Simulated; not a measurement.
Response to strain in ZnCu2GeS4

The reference is ZnCu₂GeS₄ (space group I-4, No. 82).

```
CELL_PARAMETERS angstrom
     -2.63330     2.63330     5.24254
      2.63330    -2.63330     5.24254
      2.63330     2.63330    -5.24254
ATOMIC_POSITIONS crystal
  Cu 0.00000 0.00000 0.00000
  Cu 0.75000 0.25000 0.50000
  Zn 0.25000 0.75000 0.50000
  Ge 0.50000 0.50000 0.00000
  S  0.63049 0.62078 0.49857
  S  0.12222 0.13192 0.50143
  S  0.37922 0.87778 0.00971
  S  0.86808 0.36951 0.99029
```

Cartesian axes are those of the cell as printed.

Strains are applied to the cell and any free atomic positions relax; under biaxial strain the out-of-plane vector relaxes too.

Computed with an electronic-structure code, PBEsol, PAW, cutoff 420 eV, no spin-orbit coupling.

Notes on the quantities. energy relative to the base: free energy F; pressure: mean of the normal stresses, compression positive.

```tsv
case	energy relative to the base	pressure	band gap	volume per atom
base	0 meV/atom	0.00 GPa	0.60 eV	18.18 Å³
biaxial strain −2.12 %, plane normal [001], relaxed out of plane	+5.4 meV/atom	1.51 GPa	0.68 eV	17.86 Å³
isotropic strain +1.43 %	+8.5 meV/atom	-3.30 GPa	0.43 eV	18.97 Å³
isotropic strain +5.57 %	+110 meV/atom	-9.4 GPa	zero	21.39 Å³
uniaxial strain ε_yy = +0.81 %	+0.4 meV/atom	-0.68 GPa	0.57 eV	18.32 Å³
tensor shear ε_yz = +0.49 %	+0.3 meV/atom	0.00 GPa	0.60 eV	18.18 Å³
```

Whether these cells are dynamically stable was not tested. The final runs are not spin-polarised. The zero or small gap of ZnCu2GeS4 under isotropic strain +5.57 % can change with the level of theory.
